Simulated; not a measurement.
**Mg2Ge: pressure series**

Base system: Mg$_{2}$Ge in the anti-fluorite structure (space group Fm-3m, No. 225; a = 6.364 Å).

Cell and atoms are relaxed at each pressure.

The values are results of PBEsol (PAW; 420 eV plane waves; no spin-orbit coupling), not measurements.

Notes on the quantities. enthalpy: H = E + PV relative to the base's energy.

| case | lattice parameter a | enthalpy |
|---|---|---|
| base | 6.364 Å | – |
| pressure −2 GPa | 6.453 Å | -0.27 eV/atom |
| pressure −1 GPa | 6.407 Å | -0.14 eV/atom |
| pressure 2.1 GPa | 6.287 Å | +0.28 eV/atom |
| pressure 4.5 GPa | 6.210 Å | +0.58 eV/atom |
| pressure 9 GPa | [?] | +1.12 eV/atom |
| pressure 15 GPa | [?] | +1.81 eV/atom |
| pressure 22.5 GPa | 5.846 Å | +2.61 eV/atom |
| pressure 30 GPa | 5.746 Å | +3.37 eV/atom |

Q: Some entries are withheld; estimate them.

A: 
- pressure 9 GPa, lattice parameter a: 6.092 Å
- pressure 15 GPa, lattice parameter a: 5.968 Å

Load acts through the strain it causes; cell and atoms are relaxed under it. Whether these cells are dynamically stable was not tested. No other phases were tried under pressure. The final runs are not spin-polarised.
